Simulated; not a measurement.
How far PBE and PBEsol part for Ge2Sb2Te5, pressure 0.9 GPa

The parent structure is layered Ge₂Sb₂Te₅ in the ordered Kooi stacking, with Ge in the inner cation layers and Sb next to the van der Waals gap (space group P-3m1, No. 164; a = 4.294 Å, c = 17.636 Å).

(Cell as relaxed with PBE.)

Levels (PAW, earlier PAW set): PBE (420 eV, without spin-orbit coupling); PBEsol (420 eV, spin-orbit coupling left out). Neither has a dispersion correction, which matters for the spacing across the van der Waals gap and so for the volume.

Each level relaxes its own structure.

```csv
base,PBE,PBEsol
volume per atom,31.28 Å³,28.96 Å³
lattice parameter a,4.294 Å,4.224 Å
band gap,0.53 eV,0.14 eV
```

The change: cell and atoms relaxed at a pressure of 0.9 GPa.

| quantity | PBE | PBEsol |
|---|---|---|
| volume per atom | 30.14 Å³ | 28.38 Å³ |
| band gap | 0.30 eV | zero |

PBE's volume per atom lies 1.76 Å³ above PBEsol's (6.2 %); they disagree on the band gap. Neither level is exact; PBEsol is the comparison here, not a measurement.

With Sb and Te present, leaving out spin-orbit coupling can change the band edges. Load acts through the strain it causes; cell and atoms are relaxed under it. Whether these cells are dynamically stable was not tested. All final runs are without spin polarisation. Gaps under 0.05 eV, about the width of the smearing, are given as zero. A zero or small gap of Ge2Sb2Te5 under pressure 0.9 GPa and Ge2Sb2Te5 can be the functional's error rather than a property of the material.
